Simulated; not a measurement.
Defect: Li vacancy in LiTaO3 (R3c), charge state -1. Calculation: PBE, PAW (plane waves to 420 eV).

Cell of 120 host sites held at the relaxed PBE lattice; the Γ point alone; Fermi-Dirac width 0.01 eV, spin-restricted; finite-size errors left in. No zero-point or tunnelling terms. Spin-orbit coupling is left out. The charge state is imposed; whether it is stable for some Fermi level was not computed. Forms of the defect that were not tried may lie lower.

The step: a nearby Li atom hops onto the vacant site; the atom moves 3.81 Å along (0.34, -0.33, 0.17) of the unit cell; the moving atom starts with neighbours 2 O at 2.08, O at 2.09, O at 2.22, O at 2.29, O at 2.30 Å and ends with O at 2.04, O at 2.06, O at 2.07, O at 2.25, O at 2.29, O at 2.31 Å. On the band's own sampling the forward barrier is 1.14 eV. Harmonic modes of the moving Li atom alone, all others held, come from finite differences of 0.015 Å. The check of the saddle point's order was inconclusive.

### Question
Which three frequencies does the atom have at the start and at the saddle point?

### Answer
start 8.3, 9.7, 10.2 THz; saddle point 6.9i, 10.3 and 23.9 THz.

### Question
What attempt frequency and zero-point change of the barrier follow from these modes alone?

### Answer
ν = (8.3 × 9.7 × 10.2) / (10.3 × 23.9) ≈ 3.3 THz. The zero-point energy changes the barrier by h/2 × (34.3 − 28.2) THz = 0.013 eV. One atom's modes give a rough prefactor, not that of the whole cell.
